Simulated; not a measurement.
Partial pair distribution functions of a relaxed model of amorphous IGZO (In$_{10}$Ga$_{10}$Zn$_{5}$O$_{35}$), broadened by 0.06 Å; density 5.71 g/cm³. The numbers are results of PBE, scalar-relativistic without spin-orbit coupling (plane waves to 420 eV, PAW), not measurements.

A CHGNet melt-quench gave the starting glass, which DFT then relaxed. O atoms were pushed apart under 1.9 Å during the dynamics, to hinder bonds among them. The hot cell started wider than the set density and was brought back towards it in steps. It is the lowest in DFT energy of 2 quenches. It is a model cell: composition and starting density were chosen by hand, and all elements were melted together. No dispersion term was used. A short ab initio anneal came between quench and relaxation. Its density started from a set value of 5.74 and ended at 5.71 g/cm³. The simulated quench (nominally 84 K/ps over its main leg) is rapid and tends to freeze in more defects than a deposited or slowly cooled glass has. One small periodic cell is one sample of the glass; other quenches scatter about these values. The volume was free in the relaxation, at fixed shape. Stress components on the final sampling reach 1.4 GPa.

| r (Å) | g In-O | g Ga-O | g In-In | g Ga-Ga |
|---|---|---|---|---|
| 1.60 | 0.00 | 0.00 | 0.00 | 0.00 |
| 1.70 | 0.00 | 0.34 | 0.00 | 0.00 |
| 1.80 | 0.00 | 5.04 | 0.00 | 0.00 |
| 1.90 | 0.13 | 10.34 | 0.00 | 0.00 |
| 2.00 | 2.32 | 4.56 | 0.00 | 0.00 |
| 2.10 | 6.59 | 0.97 | 0.00 | 0.00 |
| 2.20 | 6.09 | 0.09 | 0.00 | 0.00 |
| 2.30 | 2.43 | 0.00 | 0.00 | 0.00 |
| 2.40 | 1.32 | 0.00 | 0.00 | 0.00 |
| 2.50 | 0.87 | 0.01 | 0.00 | 0.00 |
| 2.60 | 0.45 | 0.14 | 0.00 | 0.00 |
| 2.70 | 0.08 | 0.17 | 0.00 | 0.05 |
| 2.80 | 0.29 | 0.22 | 0.00 | 0.75 |
| 2.90 | 0.21 | 0.15 | 0.00 | 0.85 |
| 3.00 | 0.24 | 0.07 | 0.00 | 0.96 |
| 3.10 | 0.32 | 0.19 | 0.04 | 1.31 |
| 3.20 | 0.20 | 0.47 | 0.70 | 2.89 |
| 3.30 | 0.25 | 0.91 | 2.42 | 1.70 |
| 3.40 | 0.34 | 0.77 | 3.80 | 2.10 |
| 3.50 | 0.67 | 0.70 | 3.80 | 2.79 |
| 3.60 | 1.01 | 0.78 | 3.02 | 1.36 |
| 3.70 | 0.96 | 1.33 | 3.22 | 0.59 |
| 3.80 | 1.05 | 1.32 | 1.52 | 0.59 |
| 3.90 | 0.76 | 1.16 | 1.95 | 0.10 |
| 4.00 | 0.87 | 0.98 | 2.81 | 0.02 |
| 4.10 | 1.42 | 0.90 | 1.53 | 0.34 |
| 4.20 | 1.58 | 1.00 | 0.82 | 0.44 |
| 4.30 | 1.38 | 1.35 | 0.46 | 0.74 |
| 4.40 | 0.94 | 1.38 | 0.18 | 1.52 |
| 4.50 | 1.24 | 1.59 | 0.43 | 1.36 |
| 4.60 | 1.71 | 1.57 | 0.38 | 0.23 |

Within 2.68 Å each In has 5.40 O neighbours on average.
